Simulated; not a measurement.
Start of a relaxation of ZnO-ML on WS2 (WS2 trigonal-prismatic (1H); facing atoms over hollows or bridges; ZnO-ML a predicted or substrate-bound sheet, here free; layers strained to one cell):

```
CELL_PARAMETERS angstrom
      3.15936     0.00000     0.00000
     -1.57968     2.73608     0.00000
      0.00000     0.00000    24.49000
ATOMIC_POSITIONS crystal
  S  0.66667 0.33333 0.36750
  W  0.33333 0.66667 0.43160
  S  0.66667 0.33333 0.49571
  Zn 0.00000 0.00000 0.63250
  O  0.33333 0.66667 0.63250
```

Level of theory: PBE+D3(BJ) (plane waves to 420 eV, PAW). Scalar-relativistic, without spin–orbit coupling. Its k-point mesh 12×12×1, Fermi–Dirac width 0.01 eV. A dipole correction is on.

Held fixed: the whole cell; free forces relaxed under 0.012 eV/Å.

Problem. What does it relax into, and how much energy is released?

Solution. The energy falls by 0.026 eV, and the end has space group P3m1, which the start had and the run cannot lower; the largest move of an atom within the cell is 0.254 Å (Zn4).

```
CELL_PARAMETERS angstrom
      3.15936     0.00000     0.00000
     -1.57968     2.73608     0.00000
      0.00000     0.00000    24.49000
ATOMIC_POSITIONS crystal
  S  0.66667 0.33333 0.37338
  W  0.33333 0.66667 0.43772
  S  0.66667 0.33333 0.50203
  Zn 0.00000 0.00000 0.62215
  O  0.33333 0.66667 0.62454
```
